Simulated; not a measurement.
# CdSe: response to strain and stress

Start from CdSe in the zinc blende structure (space group F-43m, No. 216).

```
CdSe
1.0
    0.00000     3.06664     3.06664
    3.06664     0.00000     3.06664
    3.06664     3.06664     0.00000
Se Cd
1 1
Direct
  0.75000   0.75000   0.75000
  0.00000   0.00000   0.00000
```

Cartesian axes are those of the cell as printed.

Atoms relax in every strained cell; under biaxial strain the out-of-plane vector relaxes, under stress the whole cell.

The values are results of plane-wave PAW DFT at the r2SCAN level (unnamed code 500 eV), no spin-orbit coupling, not measurements.

Notes on the quantities. electron mass: principal values.

```json
[
 {"change": "base", "electron mass": "0.093 mₑ", "band gap": "1.04 eV", "volume per atom": "28.84 Å³", "space group": "F-43m (No. 216)"},
 {"change": "biaxial strain −4.63 %, plane normal [001]", "electron mass": "0.088, 0.088, 0.10 mₑ", "band gap": "0.94 eV", "volume per atom": "27.91 Å³", "space group": "I-4m2 (No. 119)"},
 {"change": "biaxial strain −0.20 %, plane normal [110]", "electron mass": "0.093 mₑ", "band gap": "1.04 eV", "volume per atom": "28.78 Å³", "space group": "…"},
 {"change": "biaxial strain +3.82 %, plane normal [110]", "electron mass": "0.084, 0.085, 0.092 mₑ", "band gap": "0.71 eV", "volume per atom": "30.02 Å³", "space group": "Imm2 (No. 44)"},
 {"change": "isotropic strain −0.59 %", "electron mass": "0.095 mₑ", "band gap": "1.08 eV", "volume per atom": "28.33 Å³", "space group": "F-43m (No. 216)"},
 {"change": "isotropic strain +0.56 %", "electron mass": "0.091 mₑ", "band gap": "1.00 eV", "volume per atom": "29.33 Å³", "space group": "F-43m (No. 216)"},
 {"change": "isotropic strain +1.24 %", "electron mass": "…", "band gap": "0.96 eV", "volume per atom": "29.93 Å³", "space group": "F-43m (No. 216)"},
 {"change": "uniaxial strain ε_zz = +0.70 %", "electron mass": "0.092 mₑ", "band gap": "1.02 eV", "volume per atom": "29.04 Å³", "space group": "I-4m2 (No. 119)"},
 {"change": "0.5 GPa uniaxial tension along z", "electron mass": "0.091 mₑ", "band gap": "1.00 eV", "volume per atom": "28.93 Å³", "space group": "I-4m2 (No. 119)"},
 {"change": "2 GPa uniaxial compression along x", "electron mass": "0.078, 0.095, 0.095 mₑ", "band gap": "0.76 eV", "volume per atom": "27.89 Å³", "space group": "I-4m2 (No. 119)"}
]
```

Q: Some entries are withheld; estimate them.

A: 
- biaxial strain −0.20 %, plane normal [110], space group: Imm2 (No. 44)
- isotropic strain +1.24 %, electron mass: 0.089 mₑ

A biaxial case was relaxed in a doubled cell and then solved in the primitive one. Effective masses come from finite differences of ±0.01 Å⁻¹. Only the symmetry that the load breaks is released, and stability is untested. So far from ambient conditions the real material may have changed phase.
